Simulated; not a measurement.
Consider Ti in the hcp (Mg type) structure (space group P6_3/mmc, No. 194; relaxed with 0.1 eV smearing).

```
Ti
1.0
    2.93978     0.00000     0.00000
   -1.46989     2.54592     0.00000
    0.00000     0.00000     4.65400
Ti
2
Direct
  0.66667   0.33333   0.75000
  0.33333   0.66667   0.25000
```

Cartesian axes are those of the cell as printed.

Method: PBE, PAW, cutoff 420 eV, spin-orbit coupling left out.

Strains are applied to the cell and any free atomic positions relax.

One change was made to it. Results:

```json
[
 {"quantity": "shortest interatomic distance", "base": "2.880 Å", "after": "2.867 Å"},
 {"quantity": "pressure (mean of the normal stresses, compression positive)", "base": "0.0 GPa", "after": "0.0 GPa"},
 {"quantity": "energy relative to the base (free energy F)", "base": "0 meV/atom", "after": "+0.3 meV/atom"}
]
```

### Question
Which of these changes matches the shifts?
(A) tensor shear ε_xz = +1.43 %
(B) tensor shear ε_xz = +2.00 %
(C) tensor shear ε_xz = +0.57 %
(D) tensor shear ε_xz = +1.14 %
(E) tensor shear ε_xz = +1.71 %

### Answer
C, tensor shear ε_xz = +0.57 %. For comparison, the shortest interatomic distance in the other runs: tensor shear ε_xz = +1.71 % gives 2.840 Å; tensor shear ε_xz = +1.43 % gives 2.846 Å; tensor shear ε_xz = +2.00 % gives 2.833 Å; tensor shear ε_xz = +1.14 % gives 2.853 Å.

Whether these cells are dynamically stable was not tested. The final runs are not spin-polarised.
